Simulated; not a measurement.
CaS (Fm-3m): electron mass 0.437 mₑ, hole mass 0.879 mₑ, dielectric constants ε∞ = 4.59 and ε₀ = 10.8, effective LO phonon energy 43 meV (band masses from PBE, rigid bands run with cell and atoms relaxed with PBE; dielectric constants and zone-centre modes from r2SCAN on its own relaxed cell).

Estimate a shallow donor's binding energy, its radius and the Mott density in the hydrogenic model.

E_d = 13.606 eV × m/ε₀² = 51.0 meV and a = 0.0529 nm × ε₀/m = 1.31 nm; n^(1/3) a = 0.26 gives 7.9e18 cm⁻³. The radius is only a few bonds long and the binding energy exceeds the phonon energy, so central-cell and polaron corrections can be large.

Bracket the exciton binding energy.

The reduced mass is 0.292 mₑ, which gives 34.0 meV with ε₀ and 188 meV with ε∞. The phonon energy lies between the two, so neither limit holds, and the model's value lies between them.

The gap is indirect (holes at Γ, electrons in valleys at X), so this is the indirect exciton, not the one at the direct optical edge. Isotropic masses (harmonic means over directions) and a parabolic band; the masses carry the functional's gap error.
